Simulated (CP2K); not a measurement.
A self-consistent single point of BiP2O7 (P-1, 20 atoms in the cell) with CP2K.

Level of theory: PBEsol, GPW, DZVP-MOLOPT-SR-GTH basis, GTH-PBE potentials (GTH_POTENTIALS) in CP2K 2026.2.

```
CELL_PARAMETERS angstrom
      6.98788     0.00000     0.00000
      0.63674     6.97564     0.00000
      0.14614     2.99280     6.77467
ATOMIC_POSITIONS crystal
  Bi 0.32847 0.89784 0.22970
  Bi 0.67153 0.10216 0.77030
  P  0.61398 0.66164 0.65453
  P  0.38602 0.33836 0.34547
  P  0.84098 0.78182 0.26495
  P  0.15902 0.21818 0.73505
  O  0.39039 0.57171 0.22013
  O  0.60961 0.42829 0.77987
  O  0.08083 0.38679 0.80210
  O  0.91917 0.61321 0.19790
  O  0.00068 0.07693 0.73772
  O  0.99932 0.92307 0.26228
  O  0.77216 0.67875 0.48748
  O  0.22784 0.32125 0.51252
  O  0.68013 0.77489 0.77717
  O  0.31987 0.22511 0.22283
  O  0.66236 0.91970 0.14045
  O  0.33764 0.08030 0.85955
  O  0.42056 0.76380 0.54600
  O  0.57944 0.23620 0.45400
```

Reference input (self-consistent single point, DFT PBEsol, GPW, DZVP-MOLOPT-SR-GTH basis, GTH-PBE potentials (GTH_POTENTIALS)): CUTOFF = 450 Ry; REL_CUTOFF = 40 Ry; SMEAR/METHOD = FERMI_DIRAC; ELECTRONIC_TEMPERATURE = 1160.45 K; KPOINTS/SCHEME = MACDONALD 3 3 3 0.1666666667 0.1666666667 0.1666666667; XC_FUNCTIONAL = PBE:PBESOL; Bi/BASIS_SET = DZVP-MOLOPT-SR-GTH-q5; Bi/POTENTIAL = GTH-PBE-q5; P/BASIS_SET = DZVP-MOLOPT-SR-GTH-q5; P/POTENTIAL = GTH-PBE-q5; O/BASIS_SET = DZVP-MOLOPT-SR-GTH-q6; O/POTENTIAL = GTH-PBE-q6. This run's input differs from it in these lines:

```diff
@@ -22,3 +22,3 @@
       SCF_GUESS ATOMIC
-      EPS_SCF 1E-7
+      EPS_SCF 0.1
       MAX_SCF 100
```

Output (repeated stretches shortened):

```
 SCF WAVEFUNCTION OPTIMIZATION

  Step     Update method      Time    Convergence         Total energy    Change
     1 NoMix/Diag. 0.30E+00      -     1.24511708      -262.1111343074 -2.62E+02
     2 Broy./Diag. 0.30E+00      -     0.52832245      -244.8273064220  1.73E+01
     3 Broy./Diag. 0.30E+00      -     0.17078393      -259.6570408971 -1.48E+01
     4 Broy./Diag. 0.30E+00      -     0.24089814      -263.0332504123 -3.38E+00
     5 Broy./Diag. 0.30E+00      -     0.19106919      -262.0640161202  9.69E-01
     6 Broy./Diag. 0.30E+00      -     0.08686306      -261.5288832709  5.35E-01
  *** SCF run converged in     6 steps ***

  Overlap energy of the core charge distribution:               0.00000063167334
  Self energy of the core charge distribution:               -670.28395820826370
  Core Hamiltonian energy:                                    185.44116081767032
  Hartree energy:                                             281.63954321070224
  Exchange-correlation energy:                                -58.31340883725139
  Electronic entropic energy:                                  -0.01354372574164
  Fermi energy:                                                 0.01561266870934

  Total energy:                                              -261.52888327091205
  Total energy (extrapolated to T->0):                       -261.52211140804121

   [... lines left out ...]

 STRESS| Analytical stress tensor [bar]
 STRESS|                        x                   y                   z
 STRESS|      x        9.37826867457E+03  -2.97159067617E+02  -6.72768421334E+02
 STRESS|      y       -2.97159067617E+02   8.49240204241E+03  -3.80055633510E+03
 STRESS|      z       -6.72768421334E+02  -3.80055633510E+03   1.38879728114E+04
 STRESS| 1/3 Trace                                             1.05862145094E+04
```

The run met its very loose threshold in 6 iterations, before the density was self-consistent. The total energy of the last SCF step, -261.52888 hartree, is therefore far from the reference run's -261.31309 hartree. The final energy that CP2K prints after the SCF (the line "ENERGY| Total FORCE_EVAL", among those left out) is -261.31283 hartree, nearly the same as the reference (within 1 meV/atom). Against the reference run, the pressure moves little (1.15 to 1.06 GPa) and the largest force goes from 1.015 to 0.997 eV/Å.

The starting cell comes from a database of computed structures (which also holds hypothetical and non-ambient phases and stackings), without a prior relaxation at this level. Values carry the incompleteness of an atom-centred basis. The potentials were made for another functional than the one used. The run is not spin-polarised, although the formula unit has an odd number of electrons (formally Bi4+), so a magnetic state was not tried. It gives no clean gap (levels at the Fermi energy touch, overlap or are partly filled at this smearing), which alone does not show that the compound is a metal.

Cost on one core of a shared machine: roughly 30 s.
